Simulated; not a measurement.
# Ta vacancy (V_Ta) (epsilon TaN host)

Level of theory: PBE, PAW (plane waves to 420 eV). Cell and caveats: 72-site cell; 4×4×4 Γ-centred k-points; start: the Ta(1,3-fold) site; no spin–orbit coupling; energies good to tenths of an eV; the relaxation kept the symmetry of the starting site; flagged in the runs: a host that isn't quite at rest in this cell.

Neighbours after relaxation, in Å: of the emptied site: N 2.07, N 2.08, N 2.08, Ta 2.99, Ta 2.99.

Formation energies E_f are those of the neutral cell. Chemical conditions: N-rich (Δμ(Ta) = -1.66 eV, bounded by Ta3N5 (Cmcm); only phases computed here count, gases as isolated molecules at 0 K); Ta-rich (Δμ(Ta) = -0.41 eV, bounded by Ta2N (P-31m); only phases computed here count, gases as isolated molecules at 0 K). Reference phases: Ta: bcc Ta.

```
charge         moment (μB)  point group  largest move off a lattice site (Å)  E_f, N-rich (eV)  E_f, Ta-rich (eV)
------  ------------------  -----------  -----------------------------------  ----------------  -----------------
0       not spin-polarised          D3h                                 0.07              2.05               3.30
```

Point groups are those of the whole cell at tolerances of 0.03 and 0.1 Å ("near" where only the looser one holds); none is given for unsettled states.

Flagged in the runs: a host that isn't quite at rest in this cell.

All states together cost roughly 40 core-minutes.
